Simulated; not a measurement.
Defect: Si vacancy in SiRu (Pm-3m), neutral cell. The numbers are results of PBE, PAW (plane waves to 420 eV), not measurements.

Settings: 54 host sites, the relaxed PBE lattice, a 2×2×2 k-point mesh shifted by half a step, smearing 0.10 eV, spin-restricted, no image-charge correction. No zero-point or tunnelling terms. The host's phase is taken as given; its stability against other phases was not computed. Forms of the defect that were not tried may lie lower.

Barriers: single points on a 3×3×3 k-point mesh shifted by half a step at the bands' geometries (they differ from the bands' own by up to 0.55 eV, and are uncertain by about as much).

The step: Ru moves across to the other sublattice, leaving an antisite beside a new vacancy. Atoms about the jump, Cartesian Å from the middle of the jump, before and after:

```tsv
atom	x0	y0	z0	x1	y1	z1
Ru1	-0.59	0.59	0.59	0.59	-0.59	-0.59
Si2	0.90	1.95	-0.90	0.78	1.84	-0.78
Si3	0.90	-0.90	1.95	0.78	-0.78	1.84
Si4	-1.94	-0.90	-0.90	-1.84	-0.78	-0.78
Ru5	-0.59	0.59	-2.40	-0.60	0.60	-2.60
Ru6	2.40	0.59	0.59	2.60	0.59	0.60
Ru7	-0.59	-2.40	0.59	-0.59	-2.60	0.60
Ru8	2.40	0.59	-2.40	2.37	0.58	-2.37
Ru9	2.40	-2.40	0.59	2.37	-2.37	0.58
Ru10	-0.59	-2.40	-2.40	-0.58	-2.37	-2.37
Si11	-2.03	2.03	-0.90	-1.99	1.99	-0.89
Si12	0.90	2.03	2.03	0.89	2.00	2.00
Si13	-2.03	-0.90	2.03	-2.00	-0.89	1.99
Ru14	-3.50	0.55	0.55	-3.37	0.57	0.57
Ru15	-0.55	0.55	3.50	-0.57	0.57	3.37
Ru16	-0.56	3.50	0.56	-0.57	3.37	0.57
Si17	3.75	-0.90	-0.90	3.82	-0.93	-0.93
Si18	0.90	-0.90	-3.75	0.93	-0.93	-3.82
Si19	0.90	-3.75	-0.90	0.93	-3.82	-0.93
Si20	-2.02	2.02	2.02	-1.97	1.97	1.97
Ru21	2.40	-2.40	-2.40	2.36	-2.36	-2.36
```

Question: Give the saddle-point geometry and the barrier.

Answer: 
```tsv
atom	x	y	z
Ru1	0.17	-0.17	-0.18
Si2	0.91	2.03	-0.92
Si3	0.91	-0.92	2.03
Si4	-2.03	-0.92	-0.92
Ru5	-0.64	0.63	-2.60
Ru6	2.60	0.63	0.63
Ru7	-0.64	-2.60	0.63
Ru8	2.31	0.53	-2.32
Ru9	2.32	-2.32	0.53
Ru10	-0.54	-2.32	-2.32
Si11	-1.99	1.99	-0.96
Si12	0.95	1.99	1.99
Si13	-1.99	-0.96	1.99
Ru14	-3.31	0.57	0.57
Ru15	-0.57	0.57	3.31
Ru16	-0.57	3.31	0.57
Si17	3.78	-0.93	-0.93
Si18	0.93	-0.93	-3.78
Si19	0.93	-3.78	-0.93
Si20	-2.07	2.07	2.07
Ru21	2.42	-2.42	-2.42
```
It lies 3.11 eV above the start and 0.66 eV above the end. The saddle point's order was not checked, and it lies on a symmetry element of the cell, where a band can be held.
